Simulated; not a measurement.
# (Al,Si)(P,Si): AlPSi2

A 16-atom cell of (Al,Si)(P,Si) started in the zinc blende structure, site fractions Al 0.500, Si 0.500, P 0.500, Si 0.500, short-range order -0.17 among the nearest mixed sites (0 is random, a negative value favours unlike neighbours), space group Cc at the end.

The mixing enthalpy is taken against the end members in the zinc blende type, relaxed in the same cell and mesh.

Method: PBE (plane waves to 420 eV, PAW). Scalar-relativistic, without spin–orbit coupling; PBE gaps are too small against experiment. Its k-point mesh 4×4×4, Fermi–Dirac width 0.01 eV.

- volume per atom: 21.09 Å³
- P–Si bonds (within 1.22 times the sum of covalent radii): 2.400 Å on average, from 2.358 to 2.440 (10)
- Al–Si bonds (within 1.22 times the sum of covalent radii): 2.398 Å on average, from 2.379 to 2.423 (10)
- Si–Si bonds (within 1.22 times the sum of covalent radii): 2.342 Å on average, from 2.304 to 2.367 (6)
- Al–P bonds (within 1.22 times the sum of covalent radii): 2.426 Å on average, from 2.396 to 2.470 (6)
- mixing enthalpy per site of the first mixed sublattice: 606 meV
- departure of the mean lattice parameter from Vegard's line: +0.6 %
- PBE gap over the mesh and listed points off it: closed or nearly so

```
CELL_PARAMETERS angstrom
     -0.01866     5.50752     5.56526
      5.50752    -0.01866     5.56526
      5.48628     5.48628     0.00242
ATOMIC_POSITIONS crystal
  Si 0.98994 0.99921 0.00531
  Si 0.99921 0.98994 0.50531
  Si 0.99132 0.51066 0.99763
  Al 0.99424 0.50672 0.49803
  Al 0.50672 0.99424 0.99803
  Si 0.51066 0.99132 0.49763
  Al 0.49493 0.50749 0.00019
  Al 0.50749 0.49493 0.50019
  P  0.12055 0.12913 0.12551
  P  0.12913 0.12055 0.62551
  P  0.12034 0.63068 0.11888
  Si 0.13138 0.61987 0.62805
  Si 0.61987 0.13138 0.12805
  P  0.63068 0.12034 0.61888
  Si 0.63136 0.62218 0.12639
  Si 0.62218 0.63136 0.62639
```
